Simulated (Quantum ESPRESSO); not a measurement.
Output of a Quantum ESPRESSO run (abridged):

```
     Message from routine setup:
     using ibrav=0 with symmetry is DISCOURAGED, use correct ibrav instead
     G-vector sticks info
     --------------------
     sticks:   dense  smooth     PW     G-vecs:    dense   smooth      PW
     Sum        6399    3191    885               249917    88391   12717

     bravais-lattice index     =            0
     lattice parameter (alat)  =      10.6142  a.u.
     unit-cell volume          =    1850.0326 (a.u.)^3
     number of atoms/cell      =           28
     number of atomic types    =            3
     number of electrons       =       272.00
     number of Kohn-Sham states=          163
     kinetic-energy cutoff     =      50.0000  Ry
     charge density cutoff     =     400.0000  Ry
     scf convergence threshold =      1.0E-10
     mixing beta               =       0.3000
     number of iterations used =            8  plain     mixing
     Exchange-correlation= SLA  PW   PSX  PSC
                           (   1   4  10   8   0   0   0)

     crystal axes: (cart. coord. in units of alat)
               a(1) = (   1.000000   0.000000   0.000000 )
               a(2) = (   0.000000   1.784634   0.000000 )
               a(3) = (   0.000000   0.000000   0.866909 )

     reciprocal axes: (cart. coord. in units 2 pi/alat)
               b(1) = (  1.000000  0.000000  0.000000 )
               b(2) = (  0.000000  0.560339  0.000000 )
               b(3) = (  0.000000  0.000000  1.153523 )

     ./mg_pbesol_v1.4.uspp.F.UPF
     Pseudo is Ultrasoft, Zval = 10.0
     Using radial grid of  821 points,  7 beta functions with:
     Q(r) pseudized with  8 coefficients,  rinner =    1.200   1.200   1.200
                                                       1.200   1.200

     ./co_pbesol_v1.2.uspp.F.UPF
     Pseudo is Ultrasoft + core correction, Zval = 17.0
     Using radial grid of  863 points,  6 beta functions with:
     Q(r) pseudized with  8 coefficients,  rinner =    1.200   1.200   1.200
                                                       1.200   1.200

     ./o_pbesol_v1.2.uspp.F.UPF
     Pseudo is Ultrasoft + core correction, Zval =  6.0
     Using radial grid of  737 points,  5 beta functions with:
     Q(r) pseudized with  8 coefficients,  rinner =    0.900   0.900   0.900
                                                       0.900   0.900

     atomic species   valence    mass     pseudopotential
     Mg               10.00    24.30500     Mg( 1.00)
     Co               17.00    58.93320     Co( 1.00)
     O                 6.00    15.99900     O ( 1.00)

      8 Sym. Ops., with inversion, found ( 4 have fractional translation)

   Cartesian axes

     site n.     atom                  positions (alat units)
         1        Mg     tau(   1) = (   0.0000000   0.8923171   0.3075881  )
         2        Mg     tau(   2) = (   0.5000000   0.0000000   0.5593212  )
         3        Mg     tau(   3) = (   0.0000000   0.0000000   0.0261286  )
         4        Mg     tau(   4) = (   0.5000000   0.8923171   0.8407806  )
         5        Co     tau(   5) = (   0.5000000   0.4298113   0.0072820  )
         6        Co     tau(   6) = (   0.5000000   1.3548229   0.0072820  )
   [... 17 lines left out ...]
        24        O      tau(  24) = (   0.2483900   1.5312876   0.7229937  )
        25        O      tau(  25) = (   0.2483900   0.2533467   0.7229937  )
        26        O      tau(  26) = (   0.7516100   1.5312876   0.7229937  )
        27        O      tau(  27) = (   0.7483900   0.6389704   0.1439156  )
        28        O      tau(  28) = (   0.2516100   1.1456638   0.1439156  )

     number of k points=     8  Marzari-Vanderbilt smearing, width (Ry)=  0.0073
                       cart. coord. in units 2pi/alat
        k(    1) = (   0.0000000   0.0000000   0.0000000), wk =   0.1111111
        k(    2) = (   0.0000000   0.0000000   0.3845077), wk =   0.2222222
        k(    3) = (   0.0000000  -0.2801695   0.0000000), wk =   0.1111111
        k(    4) = (   0.0000000  -0.2801695   0.3845077), wk =   0.2222222
        k(    5) = (   0.3333333   0.0000000   0.0000000), wk =   0.2222222
        k(    6) = (   0.3333333   0.0000000   0.3845077), wk =   0.4444444
        k(    7) = (   0.3333333  -0.2801695   0.0000000), wk =   0.2222222
        k(    8) = (   0.3333333  -0.2801695   0.3845077), wk =   0.4444444

     Dense  grid:   249917 G-vectors     FFT dimensions: (  72, 128,  60)

     Smooth grid:    88391 G-vectors     FFT dimensions: (  48,  90,  45)

     Initial potential from superposition of free atoms

     starting charge     262.7990, renormalised to     272.0000

     Self-consistent Calculation

     iteration #  1     ecut=    50.00 Ry     beta= 0.30
     Davidson diagonalization with overlap
     ethr =  1.00E-02,  avg # of iterations =  6.6

     total energy              =   -3389.47180728 Ry
     estimated scf accuracy    <      44.22048372 Ry

     iteration #  2     ecut=    50.00 Ry     beta= 0.30
     Davidson diagonalization with overlap
     ethr =  1.00E-02,  avg # of iterations =  2.8

     total energy              =   -3396.09800712 Ry
     estimated scf accuracy    <      58.04311083 Ry

     iteration #  3     ecut=    50.00 Ry     beta= 0.30
     Davidson diagonalization with overlap
     ethr =  1.00E-02,  avg # of iterations =  2.0

     total energy              =   -3402.99411204 Ry
     estimated scf accuracy    <       1.56729779 Ry

   [... 13 blocks of this kind left out ...]

     iteration # 17     ecut=    50.00 Ry     beta= 0.30
     Davidson diagonalization with overlap
     ethr =  2.26E-13,  avg # of iterations =  1.9

     total energy              =   -3403.13504378 Ry
     estimated scf accuracy    <          1.9E-10 Ry

     iteration # 18     ecut=    50.00 Ry     beta= 0.30
     Davidson diagonalization with overlap
     ethr =  1.00E-13,  avg # of iterations =  2.0

     End of self-consistent calculation

          k = 0.0000 0.0000 0.0000 ( 11045 PWs)   bands (ev):

   -84.5037 -84.5037 -84.4999 -84.4999 -84.3608 -84.3608 -84.3568 -84.3568
   -64.3403 -64.3403 -64.3129 -64.3129 -47.9871 -47.9871 -47.9760 -47.9760
   -47.9638 -47.9638 -47.9358 -47.9358 -47.9169 -47.9168 -47.8961 -47.8961
   [... 18 lines left out ...]

          k = 0.0000 0.0000 0.3845 ( 11029 PWs)   bands (ev):

   -84.5037 -84.5037 -84.4999 -84.4999 -84.3608 -84.3608 -84.3568 -84.3568
   -64.3403 -64.3403 -64.3129 -64.3129 -47.9904 -47.9904 -47.9722 -47.9721
   -47.9649 -47.9649 -47.9354 -47.9354 -47.9096 -47.9096 -47.9010 -47.9010
   [... 18 lines left out ...]

   [... 6 blocks of this kind left out ...]

     the Fermi energy is    10.8766 ev

!    total energy              =   -3403.13504378 Ry
     estimated scf accuracy    <          1.7E-11 Ry
     smearing contrib. (-TS)   =       0.00000000 Ry
     internal energy E=F+TS    =   -3403.13504378 Ry

     The total energy is F=E-TS. E is the sum of the following terms:
     one-electron contribution =   -2483.56178607 Ry
     hartree contribution      =    1364.70268977 Ry
     xc contribution           =    -440.43028209 Ry
     ewald contribution        =   -1843.84566540 Ry

     convergence has been achieved in  18 iterations

     Forces acting on atoms (cartesian axes, Ry/au):

     atom    1 type  1   force =     0.00000000    0.00000000   -0.00006806
     atom    2 type  1   force =     0.00000000    0.00000000    0.00006806
     atom    3 type  1   force =     0.00000000    0.00000000   -0.00111040
     atom    4 type  1   force =     0.00000000    0.00000000    0.00111040
     atom    5 type  2   force =     0.00000000    0.00218437   -0.00137075
     atom    6 type  2   force =     0.00000000   -0.00218437   -0.00137075
   [... 17 lines left out ...]
     atom   24 type  3   force =     0.00206974   -0.02116286   -0.00119153
     atom   25 type  3   force =     0.00206974    0.02116286   -0.00119153
     atom   26 type  3   force =    -0.00206974   -0.02116286   -0.00119153
     atom   27 type  3   force =     0.00206974   -0.02116286    0.00119153
     atom   28 type  3   force =    -0.00206974    0.02116286    0.00119153

     Total force =     0.090323     Total SCF correction =     0.000010

          total   stress  (Ry/bohr**3)                   (kbar)     P=      -87.94
  -0.00059301   0.00000000   0.00000000          -87.24        0.00        0.00
   0.00000000  -0.00060159   0.00000000            0.00      -88.50        0.00
   0.00000000   0.00000000  -0.00059871            0.00        0.00      -88.07

   JOB DONE.
```

What input produced this log?

Other spellings and defaults could give the same log, and not every line can be read from it. The input that was run (DFT, PBEsol, plane waves, GBRV 1.5 ultrasoft (PBESOL) pseudopotentials):

```fortran
&control
  calculation = 'scf'
  prefix = 'run'
  outdir = './tmp/'
  pseudo_dir = './'
  tprnfor = .true.
  tstress = .true.
/
&system
  ibrav = 0
  nat = 28
  ntyp = 3
  ecutwfc = 50
  ecutrho = 400
  occupations = 'smearing'
  smearing = 'cold'
  degauss = 0.0073499
/
&electrons
  conv_thr = 1e-10
  mixing_beta = 0.3
/
ATOMIC_SPECIES
Mg    24.3050  mg_pbesol_v1.4.uspp.F.UPF
Co    58.9332  co_pbesol_v1.2.uspp.F.UPF
O     15.9990  o_pbesol_v1.2.uspp.F.UPF
ATOMIC_POSITIONS crystal
Mg    0.0000000000    0.5000000000    0.3548100000
Mg    0.5000000000    0.0000000000    0.6451900000
Mg    0.0000000000    0.0000000000    0.0301400000
Mg    0.5000000000    0.5000000000    0.9698600000
Co    0.5000000000    0.2408400000    0.0084000000
Co    0.5000000000    0.7591600000    0.0084000000
Co    0.0000000000    0.2591600000    0.9916000000
Co    0.0000000000    0.7408400000    0.9916000000
Co    0.2500000000    0.2500000000    0.5000000000
Co    0.7500000000    0.7500000000    0.5000000000
Co    0.7500000000    0.2500000000    0.5000000000
Co    0.2500000000    0.7500000000    0.5000000000
O     0.5000000000    0.1454900000    0.3492500000
O     0.5000000000    0.8545100000    0.3492500000
O     0.0000000000    0.3545100000    0.6507500000
O     0.0000000000    0.6454900000    0.6507500000
O     0.5000000000    0.3465500000    0.6840800000
O     0.5000000000    0.6534500000    0.6840800000
O     0.0000000000    0.1534500000    0.3159200000
O     0.0000000000    0.8465500000    0.3159200000
O     0.2516100000    0.3580400000    0.1660100000
O     0.7483900000    0.6419600000    0.1660100000
O     0.7516100000    0.1419600000    0.8339900000
O     0.2483900000    0.8580400000    0.8339900000
O     0.2483900000    0.1419600000    0.8339900000
O     0.7516100000    0.8580400000    0.8339900000
O     0.7483900000    0.3580400000    0.1660100000
O     0.2516100000    0.6419600000    0.1660100000
K_POINTS automatic
3 2 3  0 0 0
CELL_PARAMETERS bohr
  10.6141570050     0.0000000000     0.0000000000
   0.0000000000    18.9423879061     0.0000000000
   0.0000000000     0.0000000000     9.2015111378
```

The starting cell comes from a database of computed structures (which also holds hypothetical and non-ambient phases and stackings), without a prior relaxation at this level. The run is not spin-polarised, so magnetic states of cobalt were not tried, and the energy, forces and pressure are those of the non-magnetic state. With a pressure of about -9 GPa the cell is away from the equilibrium volume of that state at this level.
